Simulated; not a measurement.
A structure of cubic SrZrO3 (0 0 1) on germanium (0 0 1) (film strained to the substrate, faces as cut) off equilibrium:

```xyz
24
Lattice="4.0729 0.0000 -0.0132 0.0000 4.0729 -0.0689 1.2679 1.5531 29.0297" Properties=species:S:1:pos:R:3 pbc="T T T"
Ge     4.0762     3.7439     2.4394
Ge     2.0354     2.8660     1.1199
Ge     2.0321     1.8482     5.3450
Ge     4.0661     1.7471     3.9202
Ge     4.0528     3.9261     8.1765
Ge     2.0134     3.9112     6.7414
Ge     2.0333     1.8953    11.0958
Ge     4.0614     1.9109     9.6531
Ge     4.1163     4.0769    13.9726
Ge     2.0677     3.9522    12.5024
Ge     2.0631     0.6673    16.0874
Ge     4.0304     2.2042    15.6920
Sr     1.2600     2.9132    18.7772
Zr     3.2919     4.4696    21.3262
O      1.2536     4.4263    21.7246
O      3.2852     2.4247    21.7918
O      3.3097     4.2728    19.3437
Sr     1.2594     2.4561    23.3742
Zr     3.2915     4.5230    25.8013
O      1.2550     4.5151    26.1973
O      3.2878     2.5011    26.2209
O      3.2879     4.4985    23.8146
Sr     1.2603     2.4631    27.8943
O      3.2989     4.7466    28.3638
```

Calculation: PBE (plane waves to 420 eV, PAW). Spin–orbit coupling is left out; the runs are not spin-polarised. Its k-point mesh 6×6×1, Fermi–Dirac width 0.05 eV.

Task: What forces act on the atoms (eV/Å, in the order given), and what is the pressure?

Result: 
```json
[
 {"atom": "Ge1", "Fx": "-0.025", "Fy": "-0.023", "Fz": "-0.594"},
 {"atom": "Ge2", "Fx": "0.011", "Fy": "-0.058", "Fz": "0.746"},
 {"atom": "Ge3", "Fx": "-0.014", "Fy": "-0.151", "Fz": "0.160"},
 {"atom": "Ge4", "Fx": "0.003", "Fy": "0.083", "Fz": "-0.033"},
 {"atom": "Ge5", "Fx": "0.030", "Fy": "-0.051", "Fz": "0.064"},
 {"atom": "Ge6", "Fx": "0.017", "Fy": "0.013", "Fz": "0.054"},
 {"atom": "Ge7", "Fx": "0.059", "Fy": "-0.050", "Fz": "-0.070"},
 {"atom": "Ge8", "Fx": "0.006", "Fy": "0.017", "Fz": "-0.077"},
 {"atom": "Ge9", "Fx": "0.136", "Fy": "-0.056", "Fz": "0.348"},
 {"atom": "Ge10", "Fx": "-0.004", "Fy": "0.145", "Fz": "-0.089"},
 {"atom": "Ge11", "Fx": "-0.464", "Fy": "0.157", "Fz": "0.369"},
 {"atom": "Ge12", "Fx": "0.105", "Fy": "-0.120", "Fz": "-0.318"},
 {"atom": "Sr13", "Fx": "0.072", "Fy": "0.095", "Fz": "-0.254"},
 {"atom": "Zr14", "Fx": "0.012", "Fy": "0.010", "Fz": "0.580"},
 {"atom": "O15", "Fx": "0.016", "Fy": "0.026", "Fz": "-0.278"},
 {"atom": "O16", "Fx": "0.012", "Fy": "-0.064", "Fz": "-0.247"},
 {"atom": "O17", "Fx": "0.012", "Fy": "-0.096", "Fz": "0.084"},
 {"atom": "Sr18", "Fx": "0.002", "Fy": "-0.012", "Fz": "0.045"},
 {"atom": "Zr19", "Fx": "0.002", "Fy": "0.053", "Fz": "-0.110"},
 {"atom": "O20", "Fx": "0.001", "Fy": "0.020", "Fz": "0.048"},
 {"atom": "O21", "Fx": "0.008", "Fy": "-0.011", "Fz": "0.024"},
 {"atom": "O22", "Fx": "0.007", "Fy": "0.002", "Fz": "0.261"},
 {"atom": "Sr23", "Fx": "0.000", "Fy": "-0.085", "Fz": "0.006"},
 {"atom": "O24", "Fx": "-0.007", "Fy": "0.155", "Fz": "-0.719"}
]
```

Pressure: -0.36 GPa.
